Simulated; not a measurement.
Base system: KTaO3 in the cubic perovskite structure (space group Pm-3m, No. 221; a = 3.9901 Å). Axes: x, y, z lie along the cube axes.

Structures relaxed with DFT with r2SCAN, PAW potentials and a 500 eV plane-wave cutoff, spin-orbit coupling left out.

Base:

Simulated powder pattern, Mo Kα, λ = 0.71073 Å (kinematic, ideal powder, no thermal factors, no anomalous dispersion; the 8 strongest lines at most, above 2 %, up to 2θ = 40°):

| 2θ (°) | I/Imax (%) | hkl |
|---|---|---|
| 10.22 | 66 | (100) |
| 14.47 | 100 | (110) |
| 20.52 | 34 | (200) |
| 22.97 | 36 | (210) |
| 25.20 | 46 | (211) |
| 29.18 | 23 | (220) |
| 32.72 | 21 | (310) |
| 38.93 | 24 | (321) |

The change: a pure shear with ε_yz = ε_zy = 0.0279; the atoms relax in the strained cell.

**Question.** Where do the lines fall after the change?

**Answer.** 
Simulated powder pattern, Mo Kα, λ = 0.71073 Å (kinematic, ideal powder, no thermal factors, no anomalous dispersion; the 8 strongest lines at most, above 2 %, up to 2θ = 40°):

```json
[
 {"2θ (°)": "10.23", "I/Imax (%)": "99", "hkl": "(100)"},
 {"2θ (°)": "14.08", "I/Imax (%)": "27", "hkl": "(011)"},
 {"2θ (°)": "14.48", "I/Imax (%)": "100", "hkl": "(110)"},
 {"2θ (°)": "14.89", "I/Imax (%)": "23", "hkl": "(0 1 -1)"},
 {"2θ (°)": "20.55", "I/Imax (%)": "34", "hkl": "(020)"},
 {"2θ (°)": "24.75", "I/Imax (%)": "24", "hkl": "(121)"},
 {"2θ (°)": "25.70", "I/Imax (%)": "22", "hkl": "(1 2 -1)"},
 {"2θ (°)": "29.20", "I/Imax (%)": "23", "hkl": "(220)"}
]
```

The indices refer to the base's conventional cell; one index is shown for lines that coincide or nearly do. The first row sums (100), which stays at 10.22°, with (010) and (001), which move up slightly. At higher angles such close lines are counted apart, so (200) and (210) are too weak for this list. The space group is now Cmmm (No. 65).

No phonon test of stability was made.
